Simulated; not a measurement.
# Bi on the Ge site (Bi_Ge) in germanium

Level of theory: PBE, PAW (plane waves to 420 eV). Set-up: 64-site cell; 2×2×2 shifted k-points; start: the Ge site; no spin–orbit coupling; the functional closes the host's gap; energies good to tenths of an eV.

Neighbours after relaxation, in Å: of the Bi atom: Ge 2.73, Ge 2.73, Ge 2.73, Ge 2.73.

Formation energies E_f are those of the neutral cell. Chemical conditions: host crystal and elements as references (Δμ(Ge) = 0.00 eV, Δμ(Bi) = 0.00 eV; Bi taken from its element, since no compound that bounds it was computed at this level; only phases computed here count, gases as isolated molecules at 0 K). Reference phases: Bi: rhombohedral Bi, Ge: germanium.

| charge | moment (μB) | largest move off a lattice site (Å) | E_f, host crystal and elements as references (eV) |
|---|---|---|---|
| 0† | quenched | 0.23 | 1.00 |

† Not settled in this cell, so no level is given: charge 0: a level filled in part.

Starting moments that weren't kept: charge 0 began with 1 μB and ended with 0.0.

All states together cost around 30 core-minutes (rough).
